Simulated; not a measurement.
# Point defects in HfO2

Take a 9-atom supercell of HfO$_{2}$ in the fluorite structure (space group Fm-3m, No. 225) at its relaxed geometry as the base.

```xyz
9
Lattice="-2.5219 2.5219 0.0000 0.0000 -2.5219 2.5219 7.5657 5.0438 2.5219" Properties=species:S:1:pos:R:3 pbc="T T T"
Hf     0.0000     0.0000     0.0000
Hf     2.5219     0.0000     2.5219
Hf     5.0438     2.5219     2.5219
O      1.2610     1.2610     1.2610
O      3.7829     1.2610     3.7829
O      6.3048     3.7829     3.7829
O      3.7829     3.7829     3.7829
O     -1.2610     1.2610     1.2610
O      1.2610     3.7829     1.2610
```

One neutral defect a cell, atoms relaxed at fixed cell.

Level of theory: PBEsol, PAW, 420 eV (spin-orbit coupling left out).

| case | pressure | largest displacement of a host atom from its site in the perfect cell |
|---|---|---|
| perfect supercell | 0.0 GPa | – |
| Yb on a Hf site, symmetric start | 9.0 GPa | 0.11 Å |
| Li interstitial (started 2.18 Å from the nearest host atom), symmetric start | 12.9 GPa | 0.20 Å |
| O on a Hf site (antisite) | 4.5 GPa | 0.11 Å |
| Li interstitial (started 1.95 Å from the nearest host atom) | 13.2 GPa | 0.31 Å |
| O interstitial (started 2.18 Å from the nearest host atom) | 12.9 GPa | 0.23 Å |

The magnetic state is the one reached from the starting moments; the real material's order can differ, and small cells can't hold many antiferromagnetic ones. The state of the 4f shell was not checked for lower solutions. In so small a cell the defect repeats every few ångströms: this is an ordered compound, not a dilute defect. A case with no gap was solved on a k-mesh chosen for an insulator, which is coarse for it. Defects with a symmetric start kept the site's symmetry and may sit on a saddle; the others started slightly shaken. Seeded moments were not kept for Li interstitial (started 2.18 Å from the nearest host atom) and Li interstitial (started 1.95 Å from the nearest host atom). No Hubbard U is applied, and correlation can decide whether such a compound is a metal. This is not the structure that HfO2 has at room temperature and ambient pressure.
